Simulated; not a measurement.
A bare Au wire along [111], 19 atoms a period, off equilibrium:

```xyz
19
Lattice="18.0000 0.0000 0.0000 0.0000 17.0000 0.0000 0.0000 0.0000 7.2053" Properties=species:S:1:pos:R:3 pbc="T T T"
Au     5.6034     8.5000     4.8036
Au     6.4525     7.0292     7.2053
Au     6.4525     9.9708     7.2053
Au     7.3017     5.5584     2.4018
Au     7.3017     8.5000     2.4018
Au     7.3017    11.4416     2.4018
Au     8.1508     7.0292     4.8036
Au     8.1508     9.9708     4.8036
Au     9.0000     5.5584     7.2053
Au     9.0000     8.5000     0.0000
Au     9.0000    11.4416     0.0000
Au     9.8492     7.0292     2.4018
Au     9.8492     9.9708     2.4018
Au    10.6983     5.5584     4.8036
Au    10.6983     8.5000     4.8036
Au    10.6983    11.4416     4.8036
Au    11.5475     7.0292     0.0000
Au    11.5475     9.9708     0.0000
Au    12.3966     8.5000     2.4018
```

Calculation: PBE (plane waves to 420 eV, PAW). Mesh 1×1×10. No spin polarisation. One-dimensional cell, images about 11 Å apart. An idealised model, cut from the bulk lattice. Values not marked SOC lack spin–orbit coupling. Fermi–Dirac width 0.05 eV.

Task: What forces act on the atoms (eV/Å, in the order given)?

Result: 
| atom | Fx | Fy | Fz |
|---|---|---|---|
| Au1 | 1.022 | 0.000 | 0.414 |
| Au2 | 0.426 | 0.246 | 0.000 |
| Au3 | 0.426 | -0.246 | 0.000 |
| Au4 | 0.511 | 0.885 | -0.414 |
| Au5 | -0.515 | 0.000 | 0.208 |
| Au6 | 0.511 | -0.885 | -0.414 |
| Au7 | -0.258 | -0.446 | -0.208 |
| Au8 | -0.258 | 0.446 | -0.208 |
| Au9 | 0.000 | 0.492 | 0.000 |
| Au10 | 0.000 | 0.000 | 0.000 |
| Au11 | 0.000 | -0.492 | 0.000 |
| Au12 | 0.258 | -0.446 | 0.208 |
| Au13 | 0.258 | 0.446 | 0.208 |
| Au14 | -0.511 | 0.885 | 0.414 |
| Au15 | 0.515 | 0.000 | -0.208 |
| Au16 | -0.511 | -0.885 | 0.414 |
| Au17 | -0.426 | 0.246 | 0.000 |
| Au18 | -0.426 | -0.246 | 0.000 |
| Au19 | -1.022 | 0.000 | -0.414 |
